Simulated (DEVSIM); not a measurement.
System: TiN/SiO2/p-GaSb capacitor, at 250 K.

| layer (left to right) | material | thickness (nm) | Na (cm⁻³) |
|---|---|---|---|
| 1 | SiO2 | 1.10 | - |
| 2 | GaSb | 6700 | 8e15 |

Metal gate on the left, work function 4.7 eV. Fixed charge at the semiconductor interface 0 cm⁻² (in units of +e); no interface traps.

The device is made up for the run: typed textbook-type constants, with dimensions and the other settings drawn at random. Values at 300 K; Nc and Nv go as T^1.5, mobilities as T to minus their exponent, the gap by Varshni's rule with the affinity fixed.

| parameter | SiO2 | GaSb |
|---|---|---|
| gap (eV) | 9 | 0.726 |
| affinity (eV) | 0.9 | 4.06 |
| permittivity | 3.9 | 15.7 |
| Nc (cm⁻³) | - | 2.1e17 |
| Nv (cm⁻³) | - | 1.8e19 |
| Varshni α (eV/K) | - | 0.00042 |
| Varshni β (K) | - | 140 |

Model (solved in DEVSIM): 1D Poisson equation in equilibrium, Boltzmann statistics, complete ionisation; no quantum confinement or tunnelling. Metal contacts follow the ideal Schottky-Mott rule: no Fermi-level pinning, no interface dipoles.

Base results: flat-band voltage (V) 0.06; minimum of the low-frequency capacitance (μF/cm²) 0.0466; threshold voltage (band bending 2φF) (V) 0.59; capacitance of the dielectric stack (μF/cm²) 3.14.

What follows from this one change: SiO2 thickness 0.0011 → 0.00044 μm?

flat-band voltage little changed (0.06 V); minimum of the low-frequency capacitance little changed (0.0470 μF/cm²); threshold voltage (band bending 2φF) little changed (0.58 V); capacitance of the dielectric stack 3.14 → 7.85 μF/cm².

What follows from this one change: fixed charge 0 → -4.5e+12 cm^-2?

flat-band voltage 0.06 → 0.28 V; minimum of the low-frequency capacitance little changed (0.0469 μF/cm²); threshold voltage (band bending 2φF) 0.59 → 0.82 V; capacitance of the dielectric stack little changed (3.14 μF/cm²).

What follows from this one change: substrate doping 8e+15 → 4e+15 cm^-3?

flat-band voltage 0.06 → 0.07 V; minimum of the low-frequency capacitance 0.0466 → 0.0344 μF/cm²; threshold voltage (band bending 2φF) 0.59 → 0.57 V; capacitance of the dielectric stack little changed (3.14 μF/cm²).

What follows from this one change: temperature 250 → 400 K?

flat-band voltage 0.06 → 0.23 V; minimum of the low-frequency capacitance 0.0466 → 0.0777 μF/cm²; threshold voltage (band bending 2φF) 0.59 → 0.52 V; capacitance of the dielectric stack little changed (3.14 μF/cm²).
